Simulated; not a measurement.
Li on the 1x1 (100) surface of rock-salt TiC (cut with top plane C + Ti), one in a 1x1 cell, started at the site 'top Ti'

Level of theory: PBE (plane waves to 420 eV, PAW).

Set-up: 9 atoms, 6.6 Å thick at the start under the adsorbate (thin: gaps and levels are the slab's own); mesh 10x10x1; 0.1 eV smearing; dipole correction on; 4 atoms held, the rest relaxed; symmetry of the start imposed; no spin, no spin-orbit, no U, no dispersion correction. At the end it is bonded to Ti. In PBE this state lies 0.71 eV over the lowest of the starts that converged ('bridge C-Ti (span 2.2 Å)').

- adsorption energy against an atom of bcc Li = 0.43 eV
- work function of the top face = 3.83 eV
- change of the work function = -0.62 eV
- change of the step from the bottom to the top vacuum level, against the clean slab = -0.62 eV
- energy released by relaxation = 0.017 eV
- height of the binding atom over the mean of the host atoms within 0.3 Å of the top one = 2.990 Å
- nearest host atoms of the binding atom = Ti at 3.07 Å, C at 3.62 Å, C at 5.14 Å
- largest move of a host atom = 0.04 Å
- cost = very roughly 60 core-seconds

A negative adsorption energy means that the adsorbate is more stable on the surface than in its reference.
